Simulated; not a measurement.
The parent structure is SnSe in the GeS type structure (space group Pnma, No. 62; a = 11.5358 Å, b = 4.1209 Å, c = 4.5782 Å; layered, stacked along the Cartesian x axis).

Method: r2SCAN+rVV10, no spin-orbit coupling.

Free-standing slabs (4 atom(s) a layer) normal to the stacking axis with 15 Å of vacuum; in-plane cell relaxed.

One change was made to it. Results:

```json
[
 {"quantity": "in-plane lattice parameter a", "base": "4.121 Å", "after": "4.130 Å"},
 {"quantity": "gap character", "base": "–", "after": "indirect, k = (0, 0.429, 0) in the run's primitive reciprocal basis → Γ–Z (67 % along)"},
 {"quantity": "smallest direct gap", "base": "1.18 eV", "after": "1.37 eV"},
 {"quantity": "excess energy per area of both faces (slab less bulk energy over the cell's area: twice a surface energy)", "base": "–", "after": "0.53 J/m²"}
]
```

The other three thicknesses on offer gave an in-plane a of 4.132, 4.138 and 4.168 Å.

Q: Which change produced these results?
A. 1 layer
B. 3 layers
C. 4 layers
D. 2 layers

A: C, 4 layers. The thicker the slab, the closer its in-plane a comes to the bulk's 4.121 Å, and this run is the closest of the four. For comparison, the gap character in the other runs: 2 layers gives indirect, k = (0, 0.429, 0) in the run's primitive reciprocal basis → k = (3/8, 0, 0) in the run's primitive reciprocal basis; 1 layer gives indirect, Γ–Z (75 % along) → Γ–X (78 % along); 3 layers gives indirect, k = (0, 0.429, 0) in the run's primitive reciprocal basis → Γ–X (67 % along).

The slab and the bulk have the same in-plane k-mesh (8 × 7). Stability against distortions was not tested. k-point labels follow each cell's own Brillouin zone.
